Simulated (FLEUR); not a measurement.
Worked example: self-consistent single point of LiI (Fm-3m, 2 atoms in the cell) in FLEUR.

Method: PBE, all-electron FLAPW (FLEUR), scalar-relativistic valence with spin-orbit coupling in second variation run with FLEUR.

```
CELL_PARAMETERS angstrom
      0.00000     2.92748     2.92748
      2.92748     0.00000     2.92748
      2.92748     2.92748     0.00000
ATOMIC_POSITIONS crystal
  Li 0.00000 0.00000 0.00000
  I  0.50000 0.50000 0.50000
```

Reference input (self-consistent single point, DFT, PBE, all-electron FLAPW (FLEUR), scalar-relativistic valence): Kmax = 4.3 1/bohr; GmaxXC = 12.9 1/bohr; xcFunctional = pbe; jspins = 1; l_soc = F; mode = hist; fermiSmearingEnergy = 0.0001 Htr; mesh (inpgen div1-3) = 8 8 8; inpgen gamma flag = true; Gmax = 12.9 1/bohr; numbands = 0; maxIterBroyd = 15. This run's input differs from it in these lines:

```diff
@@ -15,2 +15,3 @@
 &kpt div1=8 div2=8 div3=8 gamma=t /
+&soc 0.0 0.0 /
 &end /
@@ -28,5 +29,5 @@
       <magnetism jspins="1"/>
-      <soc l_soc="F" theta="0.0" phi="0.0" spav="F"/>
+      <soc l_soc="T" theta="0.0" phi="0.0" spav="F"/>
       <expertModes spex="0" secvar="F"/>
-      <geometryOptimization l_f="T" forcealpha="1.0" forcemix="BFGS" epsdisp="0.00001" epsforce="0.00001"/>
+      <geometryOptimization l_f="F" forcealpha="1.0" forcemix="BFGS" epsdisp="0.00001" epsforce="0.00001"/>
       <ldaU l_linMix="F" mixParam="0.05" spinf="1.0"/>
```

Output, abridged:

```
 Iteration:     1   Distance:       2.36251725 me/bohr^3
 Iteration:     2   Distance:       2.22736095 me/bohr^3
 Iteration:     3   Distance:       0.53160597 me/bohr^3
 Iteration:     4   Distance:       0.27863121 me/bohr^3
 Iteration:     5   Distance:       0.24009819 me/bohr^3
   [... 4 lines left out ...]
 Iteration:    10   Distance:       0.00030015 me/bohr^3
 Iteration:    11   Distance:       0.00003128 me/bohr^3
 Iteration:    12   Distance:       0.00003385 me/bohr^3
 Iteration:    13   Distance:       0.00000343 me/bohr^3
 Run finished successfully
 Stop message:
   all done

[file out, last iteration]
             iter=     13
[...]
          total density-effective poten   -1.1893079160E+04
          total charge density-energy d   -1.8359563349E+02
 Updated energy parameters for spin:           1
[...]
 fermi energy and band-weighting factors:
   [... 5 lines left out ...]

[...]
FERMIE:
          first approx. to ef    (T=0)  :   0.135883 htr   (energy of the highest occ. eigenvalue)
          number of occ. states  (T=0)  :       1404
          first approx. to seigv (T=0)  : -29.913366 htr
          sum of weights of occ. states :  18.000000
          sum of semicore charge        :   0.000000 e
FERHIS:  Fermi-Energy by histogram:
          bandgap                     :   0.148309 htr
   [... lines left out ...]
          charge neutrality (T=0)     :   0.000000    (zero if the highest occ. eigenvalue is "entirely" occupied)
 Direct bandgap for spin            1 :   0.15947982675192776       Htr
 ---->    free energy=                     -7126.6804693091 htr
   [... lines left out ...]
 TOTAL FORCE FOR ATOM TYPE=  2  X=  5.532   Y=  5.532   Z=  5.532
                       FX_TOT= 0.000000 FY_TOT= 0.000000 FZ_TOT= 0.000000
No new postions, force convergence required= 0.00001; max force distance= 0.00000
---->    distance of charge densities for spin  1                 it=   13:     0.000003 me/bohr**3
GENERALIZED ANDERSON MIXING: alpha=   0.05000 History-length=12
     ******* it= 13  is completed********
```

The run converged in 13 iterations. Against the reference run the gap on the mesh goes from 4.384 to 4.036 eV.

The starting cell comes from a database of computed structures (which also holds hypothetical and non-ambient phases and stackings), without a prior relaxation at this level. Its lattice was rescaled by a random factor within 2.5 % of one. Values depend on the basis (sphere radii, cutoffs, local orbitals), which need not be converged.

Cost on one core of a shared machine: roughly 2 min.
